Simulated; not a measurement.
Input and output of a self-consistent single point for NbCrF6 (I4mm, 8 atoms in the cell) (unnamed code).

Computed with PBEsol, default PAW files made with PBE (plane waves; the unnamed code).

```
CELL_PARAMETERS angstrom
     -2.86911     2.86911     4.33033
      2.86911    -2.86911     4.33033
      2.86911     2.86911    -4.33033
ATOMIC_POSITIONS crystal
  Nb 0.00577 0.00577 0.00000
  Cr 0.50000 0.50000 0.00000
  F  0.77677 0.77677 0.00000
  F  0.22323 0.22323 0.00000
  F  0.25152 0.25152 0.50304
  F  0.74848 0.74848 0.49696
  F  0.25152 0.74848 0.00000
  F  0.74848 0.25152 0.00000
```
Moments meant for the start (each program seeds them in its own way; μB, in the order of the atoms Nb Cr F F F F F F): 0.0 3.0 0.0 0.0 0.0 0.0 0.0 0.0.

Reference input (self-consistent single point, DFT, PBEsol, plane waves, default PAW files made with PBE): basis.ecutwfc = 420 eV; kpoints.mp_grid.grid = 4 4 4; hamiltonian.xc = pbesol; hamiltonian.pseudopotentials = {kind: paw} (the program's default PAW files); magnetization.spin_polarized = true; scf.occupations.method = gaussian; scf.occupations.width = 0.1 eV. This run's input differs from it in these lines:

Unnamed-code input:
```diff
@@ -17,3 +17,3 @@
 kpoints:
-  mp_grid: { grid: [4, 4, 4] }
+  mp_grid: { grid: [7, 7, 7] }
 hamiltonian:
@@ -24,3 +24,3 @@
 scf:
-  occupations: { method: gaussian, width: 0.1 }
+  occupations: { method: methfessel_paxton, width: 0.01 }
 output:
```

The program printed (abridged):

```
SCF iter   1: F=—  HF=-12658.408918 eV  |F-HF|=—  |Δ(HF+E_count)|=         —  Δρ=1.32e-1 (↑1.32e-1 ↓4.22e-2)  dr2=3.01e1  dr2_m=6.12e0  M=5.000 μB ∫|m|=5.001 μB  β_m=0.30  ethr=3.10e-3  ⟨swp⟩=6.2  Hψ=13039  notcnv=0  defer=2
Mixer restart at iter 1: flushing history
all-band conjugate gradients solve this SCF's bands
preconditioner: auto → Resta (q_TF=auto, 2.417 Å⁻¹)
   [... lines left out ...]
iteration 18: the input's own smearing fills from here on; a Gaussian of 0.01 eV has filled iterations ahead of it
SCF iter  19: F=—  HF=-12651.491997 eV  |F-HF|=—  |Δ(HF+E_count)|=   5.20e-8  S|Δr|=    0.00e0  Δρ=1.82e-5 (↑1.80e-5 ↓1.82e-5)  dr2=1.28e-6  dr2_m=4.46e-9  M=3.041 μB ∫|m|=4.859 μB  β_m=0.62  ethr=1.80e-9  ⟨swp⟩=2.0  Hψ=5354  notcnv=0  defer=221
SCF iter  20: F=-12651.491997 eV  HF=-12651.491997 eV  |F-HF|=6.35e-8  |Δ(HF+E_count)|=   2.88e-7  S|Δr|=    0.00e0  Δρ=3.99e-6 (↑3.78e-6 ↓3.99e-6)  dr2=9.57e-8  dr2_m=7.99e-11  M=3.041 μB ∫|m|=4.859 μB  ethr=1.45e-10  ⟨swp⟩=7.6  Hψ=13734  notcnv=0
SCF 1 converged in 20 iterations: F = -12651.491997 eV  dr2 = 9.57e-8
Stability not checked (fill_not_monotonic)
Magnetization: 3.0408 μB (36.0204 up, 32.9796 down)
Absolute magnetization: 4.8662 μB (∫|ρ↑−ρ↓|, with the PAW one-centre terms)
Spin contamination: 0.9087 ħ² per cell (⟨S²⟩ above its minimum at these occupations)
Per-site moments (μB) at R_I (Å): [(-0.3781594522274528, 0.776870867928375), (3.070868737221836, 0.8317774262962895), (0.029904936669476256, 0.8181192574541251), (0.029530668298665488, 0.776870867928375), (-0.018511149695361225, 0.8317774262962895), [...]
Free energy (F): -12651.491997 eV
Internal energy: -12651.491913 eV  (E = F + TS)
   [... lines left out ...]
Fermi energy:    4.534939 eV
   [... lines left out ...]
  atom   8  F      0.05071162    -0.05071162     0.04002440
--- Stress (GPa, compression-positive) ---
       -5.207706       0.000000      -0.000000
        0.000000      -5.207706      -0.000000
       -0.000000      -0.000000      -2.719395
  P = ⅓ Tr σ = -4.3783 GPa (-43.783 kbar)
  The stress holds the Pulay correction. Without it, at fixed plane waves, as pw.x and ABINIT print it: P = -4.9307 GPa
```

The run converged in 20 iterations. Against the reference run the free energy is nearly the same (within 1 meV/atom), the pressure hardly changes (-4.37 to -4.38 GPa), the largest force goes from 1.641 to 1.629 eV/Å and the size of the net moment hardly changes (0.39 to 0.38 μB/atom).

The starting cell comes from a database of computed structures (which also holds hypothetical and non-ambient phases and stackings), without a prior relaxation at this level. Its lattice was rescaled by up to half a per cent. One atom was moved a little off its site on purpose. The magnetic order is the one reached from the typed start; others were not searched systematically. With a pressure of about -4 GPa the cell is away from its equilibrium volume at this level. Forces in this geometry exceed 1 eV/Å. The unnamed code's pressure includes its estimate of the finite-basis (Pulay) stress. Without the estimate this run gives -4.93 GPa.

Cost on one core of a shared machine: roughly 80 s.
